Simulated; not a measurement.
**How far a parabola holds: energy against volume of A15 Cr3Si**

A15 Cr3Si was calculated with PBE (plane waves, PAW). Settings: plane-wave cutoff 520 eV, 12×12×12 k mesh, Fermi–Dirac smearing 0.05 eV, no spin polarisation, scalar-relativistic PAW data made under PBE. The cell has no free parameter but its volume, all volumes share cutoff and mesh, and the runs aren't spin-polarised. Energies are free energies at the run's smearing, counted from the lowest row; static lattice.

```
V (Å³/atom)  E (meV/atom)
-----------  ------------
10.797                  ?
11.027              15.17
11.256               3.67
11.486               0.00
11.716               3.40
11.945              13.15
```

Taking a parabola for E over the 5 complete rows: With u = V - 11.49, the rows have u = -0.46300, -0.23400, -0.00400, 0.22600, 0.45500. Least squares gives E = -0.020 - 1.338·u + 67.266·u². Residuals (row less fit): 0.151, -0.306, 0.014, 0.287, -0.147; standard error 0.332 (degrees of freedom: 2). The fitted curve has its minimum at V = 11.5, where E = -0.03. Its curvature is d²E/dV² = 2 × 67.266 meV/Å⁶, so B = V0·d²E/dV² × 0.1602 = 248 GPa.

Question: Estimate the missing E (V = 10.797); what did the run itself give?

Answer: u = -0.69300, so E = -0.020 - 1.338 × (-0.69300) + 67.266 × (-0.69300)² = 33.212 meV/atom. The calculation gives 35.39 meV/atom, 2.178 meV/atom above the prediction (6.2 % of the range of E in the table). The row lies outside the fitted rows, so this is an extrapolation. From the scatter of the fitted rows alone, a prediction at this place has a standard error of 0.787 meV/atom, so the miss is 2.8 times that.

The residuals are curvature that a parabola lacks, not noise. A solid that stiffens under compression and softens on expansion lies above the parabola at the compressed end and under it at the expanded end, as this row does. A third-order Birch-Murnaghan fit to the whole scan has B0 = 246 GPa. Only scans are tabulated whose curvature falls smoothly with volume, and where the parabola meets the shown rows within 5 % of their range and misses the end by 0.1 meV or more.

The program is a quantum-chemistry and plane-wave code.
